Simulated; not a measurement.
Take YOF (space group P4/nmm, No. 129; a = 3.8109 Å, c = 5.4213 Å; a cell from a computed database, its experimental status unchecked) as the base.

Levels (PAW): PBEsol (420 eV, no spin-orbit coupling); HSE06 (420 eV, without spin-orbit coupling).

Its gap is 5.03 eV with PBEsol and 6.75 eV with HSE06.

One thing is altered: cell and atoms relaxed at a pressure of 5 GPa.

With PBEsol the gap becomes 5.15 eV.

Question: If the HSE06 correction stayed the same, what would the HSE06 gap be, and what does the HSE06 run give?

Answer: A rigid correction of +1.72 eV gives 6.87 eV. The HSE06 run gives 6.89 eV, so the two effects roughly add.

Single points use the geometry relaxed with PBEsol. The hybrid gap comes from the SCF mesh plus the semilocal run's edge points and a few special points and is an upper bound. Load acts through the strain it causes; cell and atoms are relaxed under it. Stability against distortions was not tested. Competing high-pressure phases were not computed.
